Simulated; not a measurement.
Structure of molten Ti₂₄Si₂₄O₃ (periodic cell): The frame is taken from the liquid, at a set temperature of 2600 K (mean kinetic temperature of the stretch 2606 K), run with the CHGNet potential and a short-range wall. O atoms were pushed apart under 1.9 Å during the dynamics, to hinder bonds among them. The volume is set by the preparation, not predicted. It is a model cell: composition and starting density were chosen by hand, and all elements were melted together. Formal charges leave 186 electrons over. Levels lie close to the Fermi energy in this frame, and no moments were tried. The stretch lasted under a few ps.

```
Ti8OSi8
1.0
    9.24545     0.00000     0.00000
    0.00000     9.24545     0.00000
    0.00000     0.00000     9.24545
Ti Si O
24 24 3
Cartesian
  3.37443   4.92070   6.34122
  8.63572   4.43299   0.64581
  7.90126   7.94809   7.28931
  9.11279   3.75621   3.31942
  0.64771   8.40211   4.91483
  4.08508   6.55106   8.92741
  4.90836   7.31914   2.43079
  7.02138   5.13306   4.88533
  5.59785   9.15935   0.23584
  0.00578   1.44491   5.43105
  8.68615   1.39065   8.90145
  0.54451   5.52333   5.96406
  2.65585   5.23346   1.58916
  6.05729   4.97977   1.99879
  8.72640   1.03747   2.45468
  2.12254   1.33830   3.55901
  2.38178   2.52096   6.66895
  5.14472   2.30319   7.28649
  7.85828   3.39568   6.99422
  6.88056   1.74083   4.57534
  5.10172   9.15477   6.21762
  4.22796   2.83284   4.85018
  1.45238   4.46427   8.23756
  1.25730   8.99486   8.09462
  2.73971   7.85950   3.87803
  7.14126   1.05141   6.88678
  8.44472   8.15839   0.56713
  5.78610   4.66731   7.27109
  6.53990   6.43838   0.10576
  4.62664   2.03613   2.34183
  2.92342   8.28779   1.18105
  7.28335   8.44683   4.90221
  1.06018   8.00069   2.40536
  2.57046   1.21930   0.78202
  3.90178   3.99716   8.89714
  7.37087   8.11373   2.43216
  3.60765   0.28569   7.96725
  4.66638   5.00376   3.87761
  2.67727   0.53333   5.81599
  5.44070   6.66828   6.27354
  5.03790   0.07125   3.80221
  7.83861   5.65973   7.59331
  3.06439   7.50662   6.64302
  1.86392   5.75577   3.88320
  2.08326   3.59291   4.50032
  6.50479   2.54656   0.29269
  1.03406   6.59599   9.23481
  1.70618   3.11146   1.46119
  9.00896   3.56833   8.35618
  8.60840   3.96578   5.43143
  7.97611   5.02651   2.64277
```

All values below come from PBE, scalar-relativistic without spin-orbit coupling (plane waves to 420 eV, PAW). Sampling: one k-point at (1/4, 1/4, 1/4); Fermi-Dirac width 0.1 eV; no spin polarisation. One k-point is coarse where levels lie close to the Fermi energy, as here: forces can move by some tenths of an eV/Å on a denser mesh.

**Question.** What static pressure (without the ions' kinetic part) does the frame have on this sampling and cutoff?

**Answer.** 7.80 GPa

**Question.** Predict the force on each atom.

**Answer.** 
```csv
atom,Fx,Fy,Fz
Ti1,0.44,0.75,-0.49
Ti2,-1.85,1.42,3.00
Ti3,-0.36,1.37,-0.22
Ti4,0.99,-0.61,1.24
Ti5,-0.19,-2.16,0.22
Ti6,-0.53,0.86,-1.04
Ti7,-0.04,-0.97,0.04
Ti8,-0.06,0.68,-0.56
Ti9,1.08,0.82,0.41
Ti10,0.57,0.57,0.56
Ti11,0.39,1.31,-0.24
Ti12,0.65,0.23,-0.11
Ti13,0.82,1.26,0.62
Ti14,1.01,-2.22,-0.68
Ti15,0.12,-0.21,0.05
Ti16,-0.12,-0.07,-1.27
Ti17,-0.04,1.40,3.31
Ti18,-0.57,0.75,1.16
Ti19,-1.52,-1.04,-0.29
Ti20,-1.11,1.42,-1.38
Ti21,1.64,-1.00,-0.54
Ti22,2.59,-3.18,-1.02
Ti23,0.92,-0.33,0.33
Ti24,-0.44,-1.09,-0.34
Si25,3.72,1.02,0.44
Si26,1.38,-0.92,1.00
Si27,1.29,1.02,-1.96
Si28,-1.36,-0.90,0.81
Si29,0.61,1.44,0.06
Si30,0.60,-0.01,-0.44
Si31,0.84,-0.98,-0.56
Si32,0.30,0.24,-0.59
Si33,-2.52,0.44,-0.47
Si34,0.34,-0.52,-1.26
Si35,0.58,-0.63,0.01
Si36,-2.31,-0.51,2.30
Si37,-0.30,0.50,2.12
Si38,-1.40,1.51,0.51
Si39,-0.19,-3.21,-1.72
Si40,-0.12,1.44,-0.69
Si41,-0.46,1.28,-0.98
Si42,0.86,0.77,0.05
Si43,-1.30,-0.33,-0.64
Si44,-1.14,0.83,0.17
Si45,-1.33,0.13,0.09
Si46,-0.98,0.17,1.15
Si47,-0.02,0.90,-0.05
Si48,-2.26,-0.33,0.48
O49,2.06,-3.32,1.11
O50,0.23,0.02,-3.46
O51,-1.51,-0.01,-0.21
```
(forces in eV/Å)
